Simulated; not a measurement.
Several settings converged on the (111) slab of Cs2PdCl4 (cut from a parent of space group no. 123; 14 atoms in the cell)

```
CELL_PARAMETERS angstrom
     10.65151     0.00000     0.00000
      5.32576     7.09482     0.00000
      0.00000     0.00000    20.59629
ATOMIC_POSITIONS crystal
  Cs 0.84522 0.80956 0.41458
  Cs 0.34522 0.80956 0.41458
  Pd 0.34522 0.30956 0.41458
  Cl 0.46843 0.06313 0.48929
  Cl 0.22201 0.55598 0.33987
  Cl 0.56388 0.30956 0.41458
  Cl 0.12656 0.30956 0.41458
  Cs 0.62696 0.24607 0.58542
  Cs 0.12696 0.24607 0.58542
  Pd 0.12696 0.74608 0.58542
  Cl 0.25017 0.49965 0.66013
  Cl 0.00375 0.99250 0.51071
  Cl 0.34562 0.74608 0.58542
  Cl 0.90830 0.74608 0.58542
```

Base method: LDA (PW92), default PAW files made with PBE (plane waves).

Base settings: basis.ecutwfc = 420 eV; kpoints.mp_grid.grid = 2 2 1; hamiltonian.xc = lda; hamiltonian.pseudopotentials = {kind: paw} (the program's default PAW files); scf.occupations.method = fermi_dirac; scf.occupations.width = 0.05 eV.

The count of work is k-points × plane waves × bands × iterations; it is no time. Core times come from one kind of shared machine, to one figure; runs under 30 s give none.

**The k-point mesh**

Only quantities that move along the ladder and can be compared are tabulated.

```csv
kpoints.mp_grid.grid,free energy less the last step's (meV/atom),largest difference of a force vector from the last step's (eV/Å),count of work / last,core time / last (rough)
1 1 1,2.56,0.034,0.040,–
2 2 1,0.01,0.000,0.12,–
3 3 1,0.00,0.000,0.16,0.2
4 4 1,0.00,0.000,0.28,0.3
5 5 1,0.00,0.000,0.36,0.3
6 6 1,0.00,0.000,0.52,0.5
7 7 1,0.00,0.000,0.64,0.6
8 8 1,0.00,0.000,0.84,0.7
9 9 1,0.00,0.000,1.0,1
```

Coarsest kpoints.mp_grid.grid that holds the free energy within 0.5 meV/atom of the last step, with all finer ones: 2 2 1, at 0.12 of the last step's count of work; the step before is off by 2.6 meV/atom.

Coarsest kpoints.mp_grid.grid that holds the forces within 0.005 eV/Å of the last step, with all finer ones: 2 2 1, at 0.12 of the last step's count of work; the step before is off by 0.034 eV/Å.

**The depth of the slab**

On a (111) slab of Cs2PdCl4 (cut from a parent of space group no. 123; 7 atoms in the cell), and deeper slabs.

Surface energy = (E_slab − N e_bulk)/2A, with e_bulk from the bulk crystal on its finest mesh (120 k-points); errors per atom of slab and bulk, whose meshes differ, grow with N.

The mesh stays at the base's, so the ladder's end is converged at best in this setting alone.

Only quantities that move along the ladder and can be compared are tabulated.

| atoms | unrelaxed surface energy (J/m²) | gap on the mesh (eV) | count of work / last |
|---|---|---|---|
| 7 | 0.191 | 1.858 | 0.088 |
| 14 | 0.175 | 1.722 | 0.21 |
| 21 | 0.176 | 1.450 | 0.42 |
| 28 | 0.176 | 1.400 | 0.64 |
| 35 | 0.176 | 1.374 | 1.0 |

Smallest size that holds the gap on the mesh within 0.1 eV of the last step, with all finer ones: 21, at 0.42 of the last step's count of work; the step before is off by 0.35 eV.

Smallest size that holds the unrelaxed surface energy within 0.01 J/m² of the last step, with all finer ones: 14, at 0.21 of the last step's count of work; the step before is off by 0.015 J/m².

On the base run: the starting cell comes from a database of computed structures (which also holds hypothetical and non-ambient phases and stackings), without a prior relaxation at this level. The slab is cut from that crystal, and its faces are unrelaxed. Its lattice was rescaled by up to half a per cent. Spin polarisation is off, though cut faces can carry moments; a gap of a slab can lie between surface states.

Keys are those of the program.
